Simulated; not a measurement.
The starting structures come from a database of crystals and need not be the phases stable at ambient conditions.

 Where the default PAW files enter, the runs use the earlier of the program's two default sets.

Here is the system:

```
O2Si
1.0
    5.06338     0.00000     0.00000
    0.21527     5.05881     0.00000
    2.42406    -2.52940     3.50342
Si O
2 4
Direct
  0.00000   0.00000   0.00000
  0.25000   0.25000   0.50000
  0.62500   0.12500   0.34679
  0.22179   0.02821   0.15321
  0.12500   0.62500   0.65321
  0.02821   0.22179   0.84679
```

Space group of this cell: I-42d. The cell is taken as given.

Computed with r2SCAN (plane waves, PAW).

The current runs along the normal of the first two printed vectors; no spin-orbit coupling. Scaled by the factor s: the length along the current (ions clamped). The meshes follow the cell: 10×10×10 and 6×6 across at s = 0.97, 8×8×8 and 6×6 across at s = 1.00, 8×8×8 and 6×6 across at s = 1.03.

```json
[
 {"s": "0.97", "mean pressure (GPa)": "5.6", "slowest mid-gap decay constant κ (1/Å)": "?"},
 {"s": "1.00", "mean pressure (GPa)": "0.1", "slowest mid-gap decay constant κ (1/Å)": "0.558"},
 {"s": "1.03", "mean pressure (GPa)": "-4.7", "slowest mid-gap decay constant κ (1/Å)": "0.544"}
]
```

### Question
Take the slope of the slowest mid-gap decay constant κ against ln s from the two given rows, extrapolate to s = 0.97, and say what the run there gives.

### Answer
Slope = (0.544 − 0.558) / ln 1.03 = -0.474 1/Å. The line gives 0.558 + (-0.474) × ln 0.97 = 0.572 1/Å. The run gives 0.570 1/Å, close to the line: the rows' rounding alone can shift the extrapolated value by nearly as much as the two differ.
